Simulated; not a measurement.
The parent structure is Be$_{2}$C (space group Fm-3m, No. 225).

```yaml
crystal:
  lattice:
    - [0.00000, 2.16425, 2.16425]
    - [2.16425, 0.00000, 2.16425]
    - [2.16425, 2.16425, 0.00000]
  atoms:
    - { symbol: Be, position: [0.25000, 0.25000, 0.25000] }
    - { symbol: Be, position: [0.75000, 0.75000, 0.75000] }
    - { symbol: C, position: [0.00000, 0.00000, 0.00000] }
```

Cartesian axes are those of the cell as printed.

Calculations: plane-wave PAW DFT at the PBE level (unnamed code 420 eV), no spin-orbit coupling.

Base values:

The smallest direct gap is 4.14 eV.

It is then changed as follows: tensile biaxial strain of 2.50 % in the plane normal to [001], as in epitaxy on a mismatched substrate; the out-of-plane cell vector and the atoms relax.

Problem. What happens to the energy relative to the base and smallest direct gap?

Solution. The energy rises by 15 meV/atom; the smallest direct gap falls by 0.48 eV to 3.66 eV.

Semilocal Kohn–Sham gaps tend to fall short of experiment. No phonon test of stability was made.
